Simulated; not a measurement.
A structure of rock-salt MgO (1 1 1) on 4H silicon carbide (0 0 1) (film strained to the substrate, faces as cut) off equilibrium:

```xyz
25
Lattice="3.0941 0.0000 -0.0557 1.5470 2.6796 -0.0522 0.9586 1.0425 32.2042" Properties=species:S:1:pos:R:3 pbc="T T T"
Si     4.3183     2.6056     3.9159
Si     4.3846     2.5944     8.9831
Si     1.2666     0.8099     6.5229
Si     2.6949     1.7104     1.4261
C      4.3501     2.5929     5.8065
C      4.2283     2.5981     0.6421
C      1.2801     0.8036     8.4179
C      2.7586     1.7084     3.3081
Si     4.4296     2.6379    14.0493
Si     4.4896     2.7194    19.1264
Si     1.3507     0.8785    16.6281
Si     2.8693     1.7206    11.5554
C      4.4362     2.6581    15.9538
C      4.4062     2.6082    10.8787
C      1.3762     0.9118    18.5548
C      2.8742     1.7392    13.4544
Mg     3.3626     0.8395    21.6380
Mg     1.8852     1.7693    24.1379
Mg     3.4852     2.6786    26.5064
Mg     3.5496     0.9173    28.9370
Mg     2.0744     1.8366    31.4054
O      3.4128     2.6488    22.9078
O      3.4555     0.8837    25.3089
O      1.9674     1.7959    27.7326
O      3.5829     2.7164    30.0896
```

These are PBE (plane waves to 420 eV, PAW) values and carry that method's errors. Spin–orbit coupling is left out; the runs are not spin-polarised. Its k-point mesh 9×9×1, Fermi–Dirac width 0.05 eV.

Problem. What forces act on the atoms (eV/Å, in the order given), and what is the pressure?

Solution. 
```csv
atom,Fx,Fy,Fz
Si1,-0.046,-0.052,-0.174
Si2,-0.015,0.024,0.032
Si3,-0.042,-0.023,-0.089
Si4,0.061,-0.047,-0.793
C5,-0.016,0.044,0.045
C6,0.042,-0.025,1.013
C7,0.028,0.041,0.074
C8,-0.043,0.013,0.316
Si9,-0.018,0.016,0.139
Si10,-0.188,-0.547,-0.078
Si11,0.037,0.025,0.874
Si12,-0.060,0.008,0.004
C13,0.033,0.007,-0.670
C14,0.014,0.011,-0.073
C15,0.178,0.218,-0.480
C16,0.022,-0.006,-0.081
Mg17,0.187,0.258,0.693
Mg18,0.007,-0.014,0.032
Mg19,0.006,0.008,0.017
Mg20,0.004,-0.003,-0.169
Mg21,-0.062,-0.002,-0.688
O22,-0.150,0.025,-0.612
O23,0.017,0.005,0.003
O24,0.014,0.013,0.080
O25,-0.009,0.001,0.585
```

Pressure: -1.87 GPa.
